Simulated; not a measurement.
**A computed series for AgRhO2: pressure series**

Start from AgRhO₂ (space group R-3m, No. 166; a = 3.106 Å, c = 18.852 Å (hexagonal axes); a model cell, its experimental status unchecked).

Cell and atoms are relaxed at each pressure.

Level of theory: PBE, no SOC.

Candidates:
(a) pressure −2 GPa
(b) pressure 15 GPa
(c) pressure 7 GPa
(d) pressure 3 GPa

Before the change:

| Property | Value |
|---|---|
| Width of the top valence band | 0.94 eV |

Q: Order them by width of the top valence band, highest first.

A: (b) pressure 15 GPa (1.31 eV), (c) pressure 7 GPa (1.11 eV), (d) pressure 3 GPa (1.01 eV), (a) pressure −2 GPa (0.91 eV)

The levels and masses belong to the bands next to the band gap. Load acts through the strain it causes; cell and atoms are relaxed under it. Whether these cells are dynamically stable was not tested. No other phases were tried under pressure.
